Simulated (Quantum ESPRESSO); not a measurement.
# Worked example: self-consistent single point of Li3In (I4/mmm, 4 atoms in the cell) in Quantum ESPRESSO

Method: LDA (PZ), GBRV 1.5 ultrasoft (LDA) pseudopotentials (plane waves; Quantum ESPRESSO).

Input:

```fortran
&CONTROL
 calculation = 'scf',
 outdir = './tmp/',
 pseudo_dir = './',
 tprnfor = .true.,
 tstress = .true.,
/
&SYSTEM
 ibrav = 0,
 nat = 4,
 ntyp = 2,
 ecutwfc = 40,
 ecutrho = 200,
 occupations = 'smearing',
 smearing = 'gaussian',
 degauss = 0.0147,
/
&ELECTRONS
 conv_thr = 1.0d-9,
 mixing_beta = 0.4,
/
ATOMIC_SPECIES
Li     6.9400  li_lda_v1.4.uspp.F.UPF
In   114.8180  in_lda_v1.4.uspp.F.UPF
CELL_PARAMETERS {angstrom}
  -2.0807300000     2.0807300000     4.2280800000
   2.0807300000    -2.0807300000     4.2280800000
   2.0807300000     2.0807300000    -4.2280800000
ATOMIC_POSITIONS {angstrom}
Li    0.0000000000    2.0807300000    2.1140400000
Li    2.0807300000    0.0000000000    2.1140400000
Li    0.0000000000    0.0000000000    4.2280800000
In    0.0000000000    0.0000000000    0.0000000000
K_POINTS {automatic}
11 11 11  0 0 0
```

Output, abridged:

```
     Message from routine setup:
     using ibrav=0 with symmetry is DISCOURAGED, use correct ibrav instead
     G-vector sticks info
     --------------------
     sticks:   dense  smooth     PW     G-vecs:    dense   smooth      PW
     Sum        1407    1135    347                23627    16905    2971

     bravais-lattice index     =            0
     lattice parameter (alat)  =       9.7345  a.u.
     unit-cell volume          =     494.1187 (a.u.)^3
     number of atoms/cell      =            4
     number of atomic types    =            2
     number of electrons       =        22.00
     number of Kohn-Sham states=           15
     kinetic-energy cutoff     =      40.0000  Ry
     charge density cutoff     =     200.0000  Ry
     scf convergence threshold =      1.0E-09
     mixing beta               =       0.4000
     number of iterations used =            8  plain     mixing
     Exchange-correlation=  SLA  PZ   NOGX NOGC
                           (   1   1   0   0   0   0   0)

     crystal axes: (cart. coord. in units of alat)
               a(1) = (  -0.403926   0.403926   0.820785 )
               a(2) = (   0.403926  -0.403926   0.820785 )
               a(3) = (   0.403926   0.403926  -0.820785 )

     reciprocal axes: (cart. coord. in units 2 pi/alat)
               b(1) = (  0.000000  1.237851  0.609173 )
               b(2) = (  1.237851  0.000000  0.609173 )
               b(3) = (  1.237851  1.237851  0.000000 )

     ./li_lda_v1.4.uspp.F.UPF
     Pseudo is Ultrasoft, Zval =  3.0
     Using radial grid of  751 points,  5 beta functions with:
     Q(r) pseudized with 10 coefficients,  rinner =    1.150   1.150   1.150

     ./in_lda_v1.4.uspp.F.UPF
     Pseudo is Ultrasoft + core correction, Zval = 13.0
     Using radial grid of  889 points,  6 beta functions with:
     Q(r) pseudized with  6 coefficients,  rinner =    1.400   1.400   1.400
                                                       1.400   1.400

     atomic species   valence    mass     pseudopotential
     Li                3.00     6.94000     Li( 1.00)
     In               13.00   114.81800     In( 1.00)

     16 Sym. Ops., with inversion, found

   Cartesian axes

     site n.     atom                  positions (alat units)
         1        Li     tau(   1) = (   0.0000000   0.4039260   0.4103924  )
         2        Li     tau(   2) = (   0.4039260   0.0000000   0.4103924  )
         3        Li     tau(   3) = (   0.0000000   0.0000000   0.8207847  )
         4        In     tau(   4) = (   0.0000000   0.0000000   0.0000000  )

     number of k points=   126  Gaussian smearing, width (Ry)=  0.0147

     Number of k-points >= 100: set verbosity='high' to print them.

     Dense  grid:    23627 G-vectors     FFT dimensions: (  45,  45,  45)

     Smooth grid:    16905 G-vectors     FFT dimensions: (  40,  40,  40)

     Initial potential from superposition of free atoms

     starting charge      19.1477, renormalised to      22.0000

     Self-consistent Calculation

     iteration #  1     ecut=    40.00 Ry     beta= 0.40
     Davidson diagonalization with overlap
     ethr =  1.00E-02,  avg # of iterations =  2.8

     total energy              =    -170.25082480 Ry
     estimated scf accuracy    <      14.79556821 Ry

     iteration #  2     ecut=    40.00 Ry     beta= 0.40
     Davidson diagonalization with overlap
     ethr =  1.00E-02,  avg # of iterations =  2.5

     total energy              =    -175.98713843 Ry
     estimated scf accuracy    <       1.72701106 Ry

     iteration #  3     ecut=    40.00 Ry     beta= 0.40
     Davidson diagonalization with overlap
     ethr =  7.85E-03,  avg # of iterations =  2.0

     total energy              =    -175.98761241 Ry
     estimated scf accuracy    <       0.23084745 Ry

   [... 7 blocks of this kind left out ...]

     iteration # 11     ecut=    40.00 Ry     beta= 0.40
     Davidson diagonalization with overlap
     ethr =  3.28E-11,  avg # of iterations =  4.6

     total energy              =    -176.07908795 Ry
     estimated scf accuracy    <          9.0E-09 Ry

     iteration # 12     ecut=    40.00 Ry     beta= 0.40
     Davidson diagonalization with overlap
     ethr =  3.28E-11,  avg # of iterations =  2.0

     End of self-consistent calculation

     Number of k-points >= 100: set verbosity='high' to print the bands.

     the Fermi energy is     4.3647 ev

!    total energy              =    -176.07908795 Ry
     estimated scf accuracy    <          1.6E-10 Ry
     smearing contrib. (-TS)   =      -0.00226016 Ry
     internal energy E=F+TS    =    -176.07682779 Ry

     The total energy is F=E-TS. E is the sum of the following terms:
     one-electron contribution =     -86.69962095 Ry
     hartree contribution      =      49.33809644 Ry
     xc contribution           =     -46.81175111 Ry
     ewald contribution        =     -91.90355217 Ry

     convergence has been achieved in  12 iterations

     Forces acting on atoms (cartesian axes, Ry/au):

     atom    1 type  1   force =     0.00000000    0.00000000    0.00000000
   [... zero for the other atoms too ...]

     Total force =     0.000000     Total SCF correction =     0.000000

          total   stress  (Ry/bohr**3)                   (kbar)     P=      -24.30
  -0.00016195   0.00000000  -0.00000000          -23.82        0.00       -0.00
   0.00000000  -0.00016195  -0.00000000            0.00      -23.82       -0.00
  -0.00000000  -0.00000000  -0.00017170           -0.00       -0.00      -25.26

   JOB DONE.
```

The run converged in 12 iterations.

The starting cell comes from a database of computed structures (which also holds hypothetical and non-ambient phases and stackings), without a prior relaxation at this level.

Cost on one core of a shared machine: roughly 60 s.
